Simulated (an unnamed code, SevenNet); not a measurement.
For TeO2 (P4₁2₁2, No. 92), the machine-learned potential SevenNet-0 (trained on PBE and PBE+U data) gives:

| Quantity | Value |
|---|---|
| equilibrium lattice constant a | 4.996 Å |
| lattice parameter c | 7.603 Å |

Q: What does r²SCAN in the unnamed code (PAW) give for the same quantities?

A: 
- lattice constant a: 4.845 Å (falls by 3.0 %)
- lattice parameter c: 7.708 Å (grows by 1.4 %)

Changes are worked out from the printed values.

Unless a cell is named, each level is at its own relaxed cell (SevenNet-0 15.81, r²SCAN 15.08 Å³/atom).

The unnamed code's density-functional and Hartree–Fock values are scalar-relativistic unless marked +SOC, with PAW data made under PBE.

The unnamed code is an electronic-structure program.
